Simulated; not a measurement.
We look at the energy of the reaction as written. Reaction: 1/4 cell B + 1/2 H2 (gas) → cell A. The sign is products less reactants.

Cell A: a slab of Co (hcp, P6₃/mmc) cut along (0001), 6 atoms, hexagonal cell of 2.49 Å (5.4 Å²), symmetry P3m1, 8.9 Å thick under 16 Å of vacuum, in-plane vectors held at the crystal's; planes from bottom to top: Co × 5 | H, its two faces unlike (dipole correction applied); added, foreign or displaced atoms, above the top plane: H bound to 3 Co at 1.70 Å; spin state with PBE: parallel moments, net moment 7.9 μB a cell, k-point mesh 21×21×1.
```yaml
crystal:
  lattice:
    - [2.49334, 0.00000, 0.00000]
    - [1.24667, 2.15930, 0.00000]
    - [0.00000, 0.00000, 24.66351]
  atoms:
    - { symbol: Co, position: [0.00000, 0.00000, 0.32371] }
    - { symbol: Co, position: [0.66667, 0.66667, 0.40311] }
    - { symbol: Co, position: [0.00000, 0.00000, 0.48590] }
    - { symbol: Co, position: [0.66667, 0.66667, 0.56722] }
    - { symbol: Co, position: [0.00000, 0.00000, 0.64849] }
    - { symbol: H, position: [0.33333, 0.33333, 0.68506] }
```

Cell B: a slab of Co (hcp, P6₃/mmc) cut along (0001), 20 atoms, hexagonal cell of 4.99 Å (21.5 Å²), symmetry P-6m2, 8.0 Å thick under 16 Å of vacuum, in-plane vectors held at the crystal's; planes from bottom to top: Co4 × 5; all atoms within 0.5 Å of the crystal's sites, so no reconstruction; spin state with PBE: parallel moments, net moment 33.3 μB a cell, k-point mesh 11×11×1.
```yaml
crystal:
  lattice:
    - [4.98669, 0.00000, 0.00000]
    - [2.49334, 4.31860, 0.00000]
    - [0.00000, 0.00000, 24.05051]
  atoms:
    - { symbol: Co, position: [0.00000, 0.00000, 0.33385] }
    - { symbol: Co, position: [0.50000, 0.00000, 0.33385] }
    - { symbol: Co, position: [0.00000, 0.50000, 0.33385] }
    - { symbol: Co, position: [0.50000, 0.50000, 0.33385] }
    - { symbol: Co, position: [0.83333, 0.33333, 0.41548] }
    - { symbol: Co, position: [0.33333, 0.33333, 0.41548] }
    - { symbol: Co, position: [0.83333, 0.83333, 0.41548] }
    - { symbol: Co, position: [0.33333, 0.83333, 0.41548] }
    - { symbol: Co, position: [0.00000, 0.00000, 0.50000] }
    - { symbol: Co, position: [0.50000, 0.00000, 0.50000] }
    - { symbol: Co, position: [0.00000, 0.50000, 0.50000] }
    - { symbol: Co, position: [0.50000, 0.50000, 0.50000] }
    - { symbol: Co, position: [0.83333, 0.33333, 0.58452] }
    - { symbol: Co, position: [0.33333, 0.33333, 0.58452] }
    - { symbol: Co, position: [0.83333, 0.83333, 0.58452] }
    - { symbol: Co, position: [0.33333, 0.83333, 0.58452] }
    - { symbol: Co, position: [0.00000, 0.00000, 0.66615] }
    - { symbol: Co, position: [0.50000, 0.00000, 0.66615] }
    - { symbol: Co, position: [0.00000, 0.50000, 0.66615] }
    - { symbol: Co, position: [0.50000, 0.50000, 0.66615] }
```

Reference: an isolated H2 molecule (singlet) in a box of 11 × 11 × 13 Å.

All numbers come from an electronic-structure code, plane waves with PAW, its PAW set soft_1, cutoff 420 eV. The structures are at rest with PBE, within the held lattices. Neutral cells; Fermi-Dirac smearing of at most 0.10 eV in the solids, energies taken to zero width. Larger cells are relaxed from a start prepared with the learned potential CHGNet till forces fall under 0.03 eV/Å, which some starts already meet. A dispersion term (D3(BJ), or D4 for r2SCAN) was computed beside these levels and is taken off wherever the name lacks it. Nuclei at rest; no vibrational terms. Cells are local rest points, mostly with their start's symmetry. No search over spin orders was made beyond those shown. Values are for these cell sizes. The cells' k-point meshes differ in density, so the last digit is unsettled. Cell A has symmetry P3m1 and got no random move, so less symmetric positions, which may lie lower, weren't tried.

Q: Predict the value from PBE.

A: -0.50 eV, for 1/4 cell B + 1/2 H2 (gas) → cell A.
